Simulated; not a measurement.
## Amorphous silicon oxynitride (Si45O18N48)

The cell was made by melting and quenching with the CHGNet potential and then relaxed with DFT. O and N atoms were pushed apart under 1.9 Å during the dynamics, to hinder bonds among them. The hot cell started wider than the set density and was brought back towards it in steps. It is the lowest in DFT energy of 4 quenches. It is a model cell: composition and starting density were chosen by hand, and all elements were melted together. No dispersion term was used. It was annealed in between by ab initio MD, 161 steps of 2.0 fs from 1815 K.

Methods: PBE, scalar-relativistic without spin-orbit coupling; r2SCAN, scalar-relativistic without spin-orbit coupling; HSE06, scalar-relativistic without spin-orbit coupling. Geometry, pressure, stress and energy are those of the PBE run. Its sampling: a 2×2×2 Γ-centred mesh; Fermi-Dirac width 0.02 eV; no spin polarisation. Other functionals are single points at the zone centre (r2SCAN at 500 eV; exact exchange cut at the cell's faces), free to take moments where seeds were set. At PBE the levels at the filled edge of the gap are localised (band-tail or defect states), and the nearest spread-out levels lie 3.2 eV apart at the zone centre.

| Quantity | Result |
|---|---|
| Number of atoms in the cell | 111 |
| Density (volume relaxed, without dispersion) | 2.50 g/cm³ |
| Volume per atom | 13.32 Å³ |
| Pressure on a 2×2×2 Γ-centred mesh | 0.03 GPa |
| Largest force and stress component on that mesh (the relaxation ran on the zone centre alone) | 0.04 eV/Å and 0.0 GPa |
| Level gap on a 2×2×2 Γ-centred mesh (PBE) | 2.58 eV |
| Level gap at the zone centre (PBE) | 2.58 eV |
| Level gap at the zone centre (r2SCAN) | 2.98 eV |
| Level gap at the zone centre (HSE06) | 3.89 eV |

Neighbours within Si-Si 2.60 Å, Si-O 1.94 Å, Si-N 2.10 Å, O-O 1.58 Å, O-N 1.64 Å, N-N 1.70 Å count as bonded. Two cations that share two anions don't count as bonded, nor two that share one unless they lie closer than Si-Si 2.38 Å.

```yaml
Mean coordination of Si by anions: 3.96 (3 with 3, 41 with 4, 1 with 5)
Mean coordination of O: 2.00 (18 with 2)
Mean coordination of N: 2.96 (3 with 2, 44 with 3, 1 with 4)
Mean Si-N bond: 1.754 Å (spread 0.060 Å, 142 counted)
Mean Si-O bond: 1.657 Å (spread 0.038 Å, 36 counted)
```

Its density started from a set value of 2.46 g/cm³. Cooling (nominally 150 K/ps over its main leg) ran many orders faster than in experiment, which tends to leave more defects and strain. Values belong to this one cell and scatter from quench to quench. Volume and shape were free in the relaxation.
